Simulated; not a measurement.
The parent structure is Au in the fcc (Cu type) structure (space group Fm-3m, No. 225; a = 4.124 Å; relaxed with 0.1 eV smearing). Axes: x, y, z lie along the cube axes.

Level of theory: r2SCAN, without spin-orbit coupling, earlier PAW set.

A first run, uniaxial strain ε_xx = +1.12 %, gives secant values C11 ≈ 160 GPa and C12 ≈ 140 GPa from its stress. A second run applies biaxial strain +2.67 %, plane normal [001], relaxed out of plane.

What does linear elasticity predict for −ε⊥/ε∥ in the second run, and what does the run give?

Linear elasticity: 2 C12/C11 ≈ 1.75 with the rounded constants, which fix the ratio only roughly. The run gives 1.75. The match to the last digit is an accident of rounding, so it doesn't show that nonlinear terms vanish at these strains.

No phonon test of stability was made.
